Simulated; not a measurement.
Model: Cu(111), 3x3 cell, 3 layers, lowest layer fixed; cell 7.6 x 7.6 Å at 60°; about 4 Å thick over the host's atoms, 9 atoms held. Level of theory: PBE-D3(BJ) (plane waves to 420 eV, PAW). k mesh 4 x 4 x 1. The slab states were run without spin polarisation. No Hubbard U. Slab thickness, cell and mesh are as stated and are not converged limits. Each barrier is the saddle point's height over the relaxed start (climbing-image NEB, finished by a saddle search where needed); no vibrational corrections are included. The program's default check of the saddle order raised no doubt, which doesn't prove first order. The ends were relaxed from one prepared geometry each.

The reaction: SiH3 dissociates at its Si-H bond, H on Cu and Si on Cu (ending with Cu(15)-H(a1), Cu(18)-Si(a0), Cu(21)-H(a1), Cu(24)-H(a1)). Bonds to break: Si(a0)-H(a1). Bonds to form or keep: Cu(0)-Si(a0), Cu(15)-H(a1).

Relaxed start, atoms near the reaction:

```
atom     x (Å)   y (Å)  z (Å)
------  ------  ------  -----
Cu(0)    0.002   0.004  5.175
Cu(1)   -5.038   1.459  3.065
Cu(3)   -2.516  -4.359  5.116
Cu(4)    0.003  -2.907  3.061
Cu(6)   -1.255  -2.178  5.172
Cu(7)    1.263  -0.724  3.060
Cu(9)   -5.027   0.009  5.120
Cu(10)  -2.516   1.459  3.066
Cu(12)  -3.777   2.176  5.124
Cu(13)  -5.048  -2.900  3.076
Cu(15)   1.259  -2.178  5.170
Cu(16)  -3.777  -0.726  3.064
Cu(18)  -2.526   0.009  5.122
Cu(19)   0.002   1.445  3.077
Cu(21)  -1.258   2.187  5.120
Cu(22)  -2.506  -2.900  3.073
Cu(24)  -3.776  -2.178  5.116
Cu(25)  -1.257  -0.724  3.064
Si(a0)   0.010  -1.452  7.196
H(a1)    1.208  -2.127  7.803
H(a2)   -1.193  -2.124  7.796
H(a3)    0.010  -0.048  7.737
```

Is there a barrier, and what are it and the reaction energy?

Barrier 0.34 eV forward and 0.24 eV back, reaction energy +0.10 eV (the top comes from a saddle search started at the highest image of an unfinished band).

How long are the bonds that change, at the top of the path?


```json
[
 {"pair": "Cu(0)-Si(a0)", "start (Å)": "2.49", "top (Å)": "2.34", "end (Å)": "2.41"},
 {"pair": "Cu(15)-Si(a0)", "start (Å)": "2.49", "top (Å)": "2.31", "end (Å)": "3.48"},
 {"pair": "Cu(15)-H(a1)", "start (Å)": "2.63", "top (Å)": "1.64", "end (Å)": "1.73"},
 {"pair": "Cu(18)-Si(a0)", "start (Å)": "3.59", "top (Å)": "3.61", "end (Å)": "2.31"},
 {"pair": "Cu(21)-H(a1)", "start (Å)": "3.73", "top (Å)": "2.06", "end (Å)": "1.73"},
 {"pair": "Cu(24)-H(a1)", "start (Å)": "3.72", "top (Å)": "3.10", "end (Å)": "1.73"},
 {"pair": "Si(a0)-H(a1)", "start (Å)": "1.50", "top (Å)": "2.18", "end (Å)": "4.36"}
]
```
